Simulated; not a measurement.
## How far PBE-D3(BJ) and r2SCAN+rVV10 part for PbI2, biaxial strain +4.47 %, plane normal [001], relaxed out of plane

The reference is PbI2 in the CdI2 type structure (space group P-3m1, No. 164; a = 4.559 Å, c = 6.973 Å). Axes: x lies along a and z along c of the hexagonal cell.

(Cell as relaxed with PBE-D3(BJ).)

Levels (PAW, earlier PAW set): PBE-D3(BJ) (420 eV, without spin-orbit coupling); r2SCAN+rVV10 (500 eV, no SOC).

Each level relaxes its own structure.

```csv
base,PBE-D3(BJ),r2SCAN+rVV10
volume per atom,41.84 Å³,42.36 Å³
lattice parameter a,4.559 Å,4.560 Å
band gap,2.19 eV,2.59 eV
```

It is then changed as follows: biaxial strain +4.47 %, plane normal [001], relaxed out of plane (Cartesian); in-plane vectors clamped, the third vector and the atoms free.

```csv
quantity,PBE-D3(BJ),r2SCAN+rVV10
shortest interatomic distance,3.270 Å,…
shift of the gap caused by the change,-0.18 eV,…
band gap,2.00 eV,…
out-of-plane strain,-4.72 %,…
```

Question: Given the PBE-D3(BJ) results, estimate those of r2SCAN+rVV10.

Answer: 
- shortest interatomic distance, r2SCAN+rVV10: 3.267 Å
- shift of the gap caused by the change, r2SCAN+rVV10: -0.23 eV
- band gap, r2SCAN+rVV10: 2.35 eV
- out-of-plane strain, r2SCAN+rVV10: -4.55 %

PBE-D3(BJ)'s shortest interatomic distance lies 0.003 Å above r2SCAN+rVV10's (0.1 %); PBE-D3(BJ)'s shift of the gap caused by the change lies 0.05 eV above r2SCAN+rVV10's; PBE-D3(BJ)'s band gap lies 0.35 eV below r2SCAN+rVV10's; PBE-D3(BJ)'s out-of-plane strain lies 0.17 % below r2SCAN+rVV10's. Neither level is exact; r2SCAN+rVV10 is the comparison here, not a measurement.

Spin-orbit coupling, missing from the scalar runs, can matter with I and Pb. No phonon test of stability was made.
